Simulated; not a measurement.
Consider YN in the rock salt structure (space group Fm-3m, No. 225).

```
YN
1.0
    0.00000     2.40990     2.40990
    2.40990     0.00000     2.40990
    2.40990     2.40990     0.00000
Y N
1 1
Direct
  0.00000   0.00000   0.00000
  0.50000   0.50000   0.50000
```

Cartesian axes are those of the cell as printed.

Calculations: LDA/PAW, without spin-orbit coupling.

Strains are applied to the cell and any free atomic positions relax; under biaxial strain the out-of-plane vector relaxes too.

One change was made to it. Results:

```csv
quantity,base,after
energy relative to the base (free energy F),0 meV/atom,+8.8 meV/atom
"pressure (mean of the normal stresses, compression positive)",0.0 GPa,4.6 GPa
band gap,zero,zero
```

Q: Name the change that was made.
(A) biaxial strain −1.50 %, plane normal [001], relaxed out of plane
(B) biaxial strain +3.00 %, plane normal [001], relaxed out of plane
(C) biaxial strain −0.50 %, plane normal [001], relaxed out of plane
(D) biaxial strain +2.50 %, plane normal [001], relaxed out of plane

A: A, biaxial strain −1.50 %, plane normal [001], relaxed out of plane. For comparison, the energy relative to the base in the other runs: biaxial strain −0.50 %, plane normal [001], relaxed out of plane gives +1.0 meV/atom; biaxial strain +3.00 %, plane normal [001], relaxed out of plane gives +30 meV/atom; biaxial strain +2.50 %, plane normal [001], relaxed out of plane gives +21 meV/atom.

The mesh was chosen for an insulator and is coarse for the gapless case. Stability against distortions was not tested. All final runs are without spin polarisation. Gaps under 0.05 eV, about the width of the smearing, are given as zero. The zero or small gap of YN can change with the level of theory.
